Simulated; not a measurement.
Effect of Te on a O site on CeO2

Take an 18-atom supercell of CeO2 in the fluorite structure (space group Fm-3m, No. 225; a = 5.4643 Å) at its relaxed geometry as the base.

One thing is altered: one O atom is replaced by Te, atoms relaxed at fixed cell, starting from a slightly rattled geometry.

Calculations: PBE (PAW, no SOC). Settings: 5×4×5 k-points, 0.01 eV Fermi–Dirac smearing.

| quantity | base | changed | shift |
|---|---|---|---|
| pressure | 0.0 GPa | 22.6 GPa | +22.6 GPa |
| total moment of the cell | – | 0.0 μB | – |
| shift of the substituted atom off its lattice site | – | 0.20 Å | – |

Final structure:

```xyz
18
Lattice="2.7321 5.4643 2.7321 2.7321 -5.4643 2.7321 5.4643 2.7321 -2.7321" Properties=species:S:1:pos:R:3 pbc="T T T"
Ce     5.3149    -0.1120    -0.1608
Ce    -0.0537    -0.0015    -0.0489
Ce     2.6947     2.7306    -0.0650
Ce     5.6145     5.0942     0.1385
Ce     2.9975     0.1812     2.5113
Ce     5.2546     2.9134     2.9862
Te     6.9314     1.3858     1.4560
O      1.4545     1.3731     1.3814
O      4.1250     4.1058     1.4431
O      4.0240     1.2069    -1.4513
O      9.5005     4.1528     1.3419
O      4.0854    -1.3112     1.2928
O      6.8401    -1.5336     1.3644
O      6.7213     1.4603    -1.3504
O      4.1251     1.4606     1.2461
O      6.8687     3.9830     1.3929
O      9.7379     1.4408     1.2131
O      6.6883     1.4415     4.2625
```

Other magnetic orders, which the real material may have, were not ruled out. The 4f electrons are in the valence with no U and their state was not checked, so volumes and moments can be off. In so small a cell the defect repeats every few ångströms: this is an ordered compound, not a dilute defect. Starting moments died away, wholly or in part, for Te on a O site and the base; another magnetic solution may exist. No Hubbard U is applied, and correlation can decide whether such a compound is a metal. Spin-polarised in the final run: Te on a O site; the other runs are not. The defect cell is spin-polarised and ends with 0.0 μB.
